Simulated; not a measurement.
The reference is CsPbBr3 in the cubic perovskite structure (space group Pm-3m, No. 221; a = 6.003 Å). Axes: x, y, z lie along the cube axes.

Computed with PBE (PAW; 420 eV plane waves; scalar-relativistic without spin-orbit coupling).

Strains are applied to the cell and any free atomic positions relax; under biaxial strain the out-of-plane vector relaxes too; under stress the whole cell relaxes.

One change was made to it. Results:

```json
[
 {"quantity": "energy relative to the base (free energy F)", "base": "0 meV/atom", "after": "+4.1 meV/atom"},
 {"quantity": "band gap", "base": "1.78 eV", "after": "1.72 eV"}
]
```

**Question.** What was done to the base?
(A) uniaxial strain ε_zz = +5.95 %
(B) strain tensor (xx, yy, zz, yz, xz, xy) = (+0.00, −0.17, −0.50, +0.41, +0.28, −1.19) %
(C) tensor shear ε_xy = +1.85 %
(D) uniaxial stress, 1 GPa tension along x
(E) biaxial strain +2.31 %, plane normal [111], relaxed out of plane

**Answer.** D, uniaxial stress, 1 GPa tension along x. For comparison, the energy relative to the base in the other runs: uniaxial strain ε_zz = +5.95 % gives +16 meV/atom; biaxial strain +2.31 %, plane normal [111], relaxed out of plane gives +2.8 meV/atom; strain tensor (xx, yy, zz, yz, xz, xy) = (+0.00, −0.17, −0.50, +0.41, +0.28, −1.19) % gives +0.6 meV/atom; tensor shear ε_xy = +1.85 % gives +0.8 meV/atom.

Spin-orbit coupling, missing from the scalar runs, can matter with Pb. Beyond what the load breaks, stability against distortions was not tested. Many cubic perovskites are stable only at high temperature; tilts and polar distortions were not tested. This is not the structure that CsPbBr3 has at room temperature and ambient pressure.
